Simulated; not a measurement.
Unnamed-code run on a (001) slab of GaN (cut from a parent of space group no. 186; 8 atoms in the cell): self-consistent single point.

Method of the run: PBEsol, PAW files made with PBE (plane waves; the unnamed code).

```yaml
crystal:
  lattice:
    - [3.24568, 0.00000, 0.00000]
    - [-1.62284, 2.81084, 0.00000]
    - [0.00000, 0.00000, 22.51790]
  atoms:
    - { symbol: Ga, position: [0.00000, 0.00000, 0.65969] }
    - { symbol: Ga, position: [0.00000, 0.00000, 0.42708] }
    - { symbol: Ga, position: [0.66667, 0.33333, 0.54347] }
    - { symbol: Ga, position: [0.33333, 0.66667, 0.31086] }
    - { symbol: N, position: [0.00000, 0.00000, 0.57230] }
    - { symbol: N, position: [0.00000, 0.00000, 0.33970] }
    - { symbol: N, position: [0.66667, 0.33333, 0.45653] }
    - { symbol: N, position: [0.33333, 0.66667, 0.68914] }
```

Reference input (self-consistent single point, DFT, PBE, plane waves, PAW files): kpoints.mp_grid.grid = 8 8 1; hamiltonian.xc = pbe; hamiltonian.pseudopotentials = {kind: paw} (the program's default PAW files); scf.occupations.method = cold; scf.occupations.width = 0.0037 Ry. This run's input differs from it in these lines:

Unnamed-code input:
```diff
@@ -19,3 +19,3 @@
 hamiltonian:
-  xc: pbe
+  xc: pbesol
   pseudopotentials:
```

Output, abridged:

```
SCF iter   1: F=—  HF=-16496.309633 eV  |F-HF|=—  |Δ(HF+E_count)|=         —  Δρ=1.04e-1  dr2=5.15e1  ethr=3.10e-3  ⟨swp⟩=7.2  Hψ=1948  notcnv=0
all-band conjugate gradients solve this SCF's bands
preconditioner: auto → Resta (q_TF=auto, 2.291 Å⁻¹)
SCF iter   2: F=—  HF=-16508.400056 eV  |F-HF|=—  |Δ(HF+E_count)|=    1.21e1  S|Δr|=    0.00e0  Δρ=1.38e-1  dr2=7.41e2  ethr=3.10e-3  ⟨swp⟩=7.6  Hψ=1361  notcnv=0  defer=23  recentre
   [... lines left out ...]
SCF iter  25: F=—  HF=-16487.548420 eV  |F-HF|=—  |Δ(HF+E_count)|=   5.22e-9  S|Δr|=    0.00e0  Δρ=9.36e-6  dr2=2.82e-7  ethr=5.46e-9  ⟨swp⟩=1.4  Hψ=469  notcnv=0  defer=23
SCF iter  26: F=—  HF=-16487.548420 eV  |F-HF|=—  |Δ(HF+E_count)|=   3.64e-8  S|Δr|=    0.00e0  Δρ=5.14e-6  dr2=1.31e-7  ethr=3.92e-10  ⟨swp⟩=2.0  Hψ=755  notcnv=0  defer=23
SCF iter  27: F=-16487.548420 eV  HF=-16487.548420 eV  |F-HF|=9.24e-8  |Δ(HF+E_count)|=   4.04e-8  S|Δr|=    0.00e0  Δρ=3.15e-6  dr2=2.38e-8  ethr=1.39e-10  ⟨swp⟩=16.2  Hψ=2319  notcnv=0
SCF 1 converged in 27 iterations: F = -16487.548420 eV  dr2 = 2.38e-8
Stability not checked (fill_not_monotonic)
Free energy (F): -16487.548420 eV
Internal energy: -16487.546725 eV  (E = F + TS)
E sigma→0 (E₀):  -16487.547855 eV
Entropy (-TS):   -0.001695 eV (-0.212 meV/atom)
Fermi energy:    1.490686 eV
--- Forces (eV/Å), atoms counted from 1 ---
  atom   1  Ga     0.00000000     0.00000000     1.92606996
  atom   2  Ga    -0.00000000     0.00000000     1.22804305
  atom   3  Ga     0.00000000    -0.00000000     0.93584509
  atom   4  Ga     0.00000000     0.00000000     0.48554308
   [... lines left out ...]
  atom   8  N     -0.00000000    -0.00000000    -1.62064743
--- Stress (GPa, compression-positive) ---
       -5.319777       0.000000      -0.000000
        0.000000      -5.319777       0.000000
       -0.000000       0.000000      -0.736663
  P = ⅓ Tr σ = -3.7921 GPa (-37.921 kbar)
  The stress holds the Pulay correction. Without it, at fixed plane waves, as pw.x and ABINIT print it: P = -3.9205 GPa
```

The run converged in 27 iterations. Against the reference run the largest force goes from 2.042 to 1.926 eV/Å.

The starting cell was generated: these elements placed on a structure prototype, without a prior relaxation; it need not be a known phase or ordering of this composition. The slab is cut from that crystal, and its faces are unrelaxed. Its lattice was rescaled in the plane by a random factor within 2.5 % of one. Spin polarisation is off, though cut faces can carry moments; the slab shows no gap. The two faces of this cut differ, and no dipole correction was used. Forces in this geometry exceed 1 eV/Å.
